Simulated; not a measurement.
Response to strain in Se

The reference is Se (space group P3_121, No. 152; made of chains).

```yaml
crystal:
  lattice:
    - [4.52940, 0.00000, 0.00000]
    - [-2.26470, 3.92257, 0.00000]
    - [0.00000, 0.00000, 5.04244]
  atoms:
    - { symbol: Se, position: [0.21841, 0.00000, 0.83333] }
    - { symbol: Se, position: [0.00000, 0.21841, 0.16667] }
    - { symbol: Se, position: [0.78159, 0.78159, 0.50000] }
```

Cartesian axes are those of the cell as printed.

Strains are applied to the cell and any free atomic positions relax; under biaxial strain the out-of-plane vector relaxes too; under stress the whole cell relaxes.

Computed with PBE, no spin-orbit coupling, earlier PAW set.

Notes on the quantities. pressure: mean of the normal stresses, compression positive.

```json
[
 {"change": "base", "pressure": "0.00 GPa", "electron mass": "0.16 mₑ along c, 0.37 mₑ across (at H)", "band gap": "1.04 eV", "gap character": "indirect, L → H", "smallest direct gap": "1.23 eV"},
 {"change": "biaxial strain −3.27 %, plane normal [001], relaxed out of plane", "pressure": "0.20 GPa", "electron mass": "0.14 mₑ out of plane, 0.26 mₑ in plane (at H)", "band gap": "0.85 eV", "gap character": "indirect, L–H (40 % along) → H", "smallest direct gap": "1.00 eV"},
 {"change": "biaxial strain −2.46 %, plane normal [001], relaxed out of plane", "pressure": "0.14 GPa", "electron mass": "0.14 mₑ out of plane, 0.29 mₑ in plane (at H)", "band gap": "0.90 eV", "gap character": "indirect, L → H", "smallest direct gap": "1.07 eV"},
 {"change": "biaxial strain +3.29 %, plane normal [001], relaxed out of plane", "pressure": "-0.12 GPa", "electron mass": "0.19 mₑ out of plane, 0.49 mₑ in plane (at H)", "band gap": "1.21 eV", "gap character": "indirect, L → H", "smallest direct gap": "1.41 eV"},
 {"change": "isotropic strain −1.02 %", "pressure": "0.45 GPa", "electron mass": "(withheld)", "band gap": "1.07 eV", "gap character": "indirect, L → H", "smallest direct gap": "1.29 eV"},
 {"change": "isotropic strain +0.66 %", "pressure": "-0.27 GPa", "electron mass": "0.16 mₑ along c, 0.39 mₑ across (at H)", "band gap": "(withheld)", "gap character": "indirect, L → H", "smallest direct gap": "1.19 eV"},
 {"change": "isotropic strain +4.46 %", "pressure": "-1.42 GPa", "electron mass": "0.16 mₑ along c, 0.48 mₑ across (at H)", "band gap": "0.79 eV", "gap character": "indirect, L → H", "smallest direct gap": "0.93 eV"},
 {"change": "uniaxial strain ε_xx = +0.59 %", "pressure": "-0.03 GPa", "electron mass": "0.16 mₑ along z, 0.38 mₑ across (at H)", "band gap": "1.04 eV", "gap character": "indirect, M₂ → D", "smallest direct gap": "1.24 eV"},
 {"change": "uniaxial strain ε_yy = +1.20 %", "pressure": "-0.07 GPa", "electron mass": "0.17 mₑ along z, 0.39 mₑ across (off the base's special points)", "band gap": "1.06 eV", "gap character": "indirect, L₂ → D", "smallest direct gap": "1.26 eV"},
 {"change": "uniaxial stress, 8 GPa tension along z", "pressure": "–", "electron mass": "–", "band gap": "zero", "gap character": "–", "smallest direct gap": "–"}
]
```

Task: Some entries are withheld; estimate them.

Result: 
- isotropic strain −1.02 %, electron mass: 0.16 mₑ along c, 0.35 mₑ across (at H)
- isotropic strain +0.66 %, band gap: 1.01 eV

The mesh was chosen for an insulator and is coarse for the gapless case. Effective masses come from finite differences of ±0.01 Å⁻¹. Beyond what the load breaks, stability against distortions was not tested. No dispersion term is included, though the crystal is made of layers, chains or molecules, so its spacings can come out too wide. The zero or small gap of Se under uniaxial stress, 8 GPa tension along z can change with the level of theory. Labels are those of the standard path for the cell's own space group.
